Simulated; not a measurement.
The reference is C in the diamond structure (space group Fd-3m, No. 227; a = 3.5716 Å). Axes: x, y, z lie along the cube axes.

Calculations: PBE, PAW, 420 eV (no spin-orbit coupling).

For the base:

| Property | Value |
|---|---|
| Smallest direct gap | 5.58 eV |
| Band gap | 4.13 eV |

One thing is altered: a pure shear with ε_xy = ε_yx = 0.0200; the atoms relax in the strained cell.

Problem. How does this affect the smallest direct gap, stress and band gap?

Solution. The smallest direct gap shrinks by 0.62 eV (5.58 eV → 4.96 eV); the stress (xx, yy, zz, yz, xz, xy; compression positive) is (1.08, 1.08, 0.12, 0.00, 0.00, -22.34) GPa; the band gap shrinks by 0.24 eV (4.13 eV → 3.89 eV).

Whether these cells are dynamically stable was not tested.
